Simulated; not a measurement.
Subject: the reaction energy. Reaction: 1/3 CaC24 (P6/mmm) + Ca (fcc) → 4/3 CaC6 (P6/mmm). The sign is products less reactants.

CaC6 (P6/mmm), 7 atoms in the cell; this is a structure built by hand that this text hasn't matched to a measured one, k-point mesh 12×12×8 on the run's own vectors.
```yaml
crystal:
  lattice:
    - [4.34136, 0.00000, 0.00000]
    - [-2.17068, 3.75973, 0.00000]
    - [0.00000, 0.00000, 4.55202]
  atoms:
    - { symbol: C, position: [0.33322, 0.33322, 0.00000] }
    - { symbol: C, position: [0.33322, 0.00000, 0.00000] }
    - { symbol: C, position: [0.00000, 0.66678, 0.00000] }
    - { symbol: C, position: [0.00000, 0.33322, 0.00000] }
    - { symbol: C, position: [0.66678, 0.00000, 0.00000] }
    - { symbol: C, position: [0.66678, 0.66678, 0.00000] }
    - { symbol: Ca, position: [0.00000, 0.00000, 0.50000] }
```

CaC24 (P6/mmm), 25 atoms in the cell; this is a structure built by hand that this text hasn't matched to a measured one, k-point mesh 7×5×5 on the run's own vectors.
```
CELL_PARAMETERS angstrom
      0.00000     0.00000     4.48258
      8.58935     0.00000     0.00000
     -4.29467     7.43859     0.00000
ATOMIC_POSITIONS crystal
  C  0.00000 0.16881 0.16881
  C  0.00000 0.16881 0.00000
  C  0.00000 0.50091 0.33423
  C  0.00000 0.50091 0.16668
  C  0.00000 0.66493 0.66493
  C  0.00000 0.66577 0.49909
  C  0.00000 0.66577 0.16668
  C  0.00000 0.66493 0.00000
  C  0.00000 0.83332 0.49909
  C  0.00000 0.83332 0.33423
  C  0.00000 0.00000 0.83119
  C  0.00000 0.00000 0.66493
  C  0.00000 0.00000 0.33507
  C  0.00000 0.00000 0.16881
  C  0.00000 0.16668 0.66577
  C  0.00000 0.16668 0.50091
  C  0.00000 0.33507 0.00000
  C  0.00000 0.33423 0.83332
  C  0.00000 0.33423 0.50091
  C  0.00000 0.33507 0.33507
  C  0.00000 0.49909 0.83332
  C  0.00000 0.49909 0.66577
  C  0.00000 0.83119 0.00000
  C  0.00000 0.83119 0.83119
  Ca 0.50000 0.00000 0.00000
```

Ca (fcc, Fm-3m), 1 atom in the cell, k-point mesh 18×18×18 on the run's own vectors. Conventional cell: a = b = c = 5.526 Å, α = β = γ = 90.00°.

All numbers come from an electronic-structure code, plane waves with PAW, the program's default PAW set, cutoff 420 eV, 500 eV for r2SCAN. The structures are at rest with PBE; other levels are single points on them, but for the rows marked own geometry. Neutral cells; Fermi-Dirac smearing of at most 0.10 eV in the solids, energies taken to zero width. The lattices are those relaxed with PBE, so at other levels the solids can be strained, which adds to the spread. Larger cells are relaxed from a start prepared with the learned potential CHGNet, on a coarser mesh till forces fall under 0.03 eV/Å, which some starts already meet. A dispersion term (D3(BJ), or D4 for r2SCAN) was computed beside these levels and is taken off wherever the name lacks it. No zero-point or thermal terms. Cells are local rest points, mostly with their start's symmetry.

Levels: PBE, PBE+D3(BJ), PBEsol, RPBE, r2SCAN, r2SCAN (own geometry).

Q: Is the change downhill or uphill at each level?

A: downhill: PBE (-0.23), PBE+D3(BJ) (-0.51), PBEsol (-0.66), r2SCAN (-0.52), r2SCAN (own geometry) (-0.52); uphill: RPBE (0.17) (values in eV; within 0.05 eV of zero counts as too close to call). The levels span 0.83 eV, from PBEsol (-0.66) to RPBE (0.17). They disagree on the sign.
